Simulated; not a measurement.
Data:

```
CELL_PARAMETERS angstrom
      0.00000     3.35390     2.98419
      3.35390     0.00000     2.98419
      3.35390     3.35390     0.00000
ATOMIC_POSITIONS crystal
  Cd 0.00000 0.00000 0.00000
  Te 0.25000 0.25000 0.25000
```

All values below come from r2SCAN with spin-orbit coupling, rigid bands (plane waves, PAW). Condition of this run: uniaxial stress along [001] of 1.5 GPa (compression positive) (the target of the relaxation). Geometry: cell and atoms relaxed with PBEsol, then loaded as said.

Question: Predict the electron conductivity mass (n e² τ/σ) at 300 K, by direction if it differs.

Answer: 0.100 (x), 0.100 (y), 0.097 (z) mₑ.

Question: What conductivity effective mass do dilute holes have at 300 K?

Answer: 0.51 (x), 0.51 (y), 0.194 (z) mₑ.

Question: And the band gap?

Answer: 0.90 eV at this level; semilocal functionals usually fall short of the measured gap.

Rigid bands, one relaxation time for all states, no polarons. Geometry: cell and atoms relaxed with PBEsol.
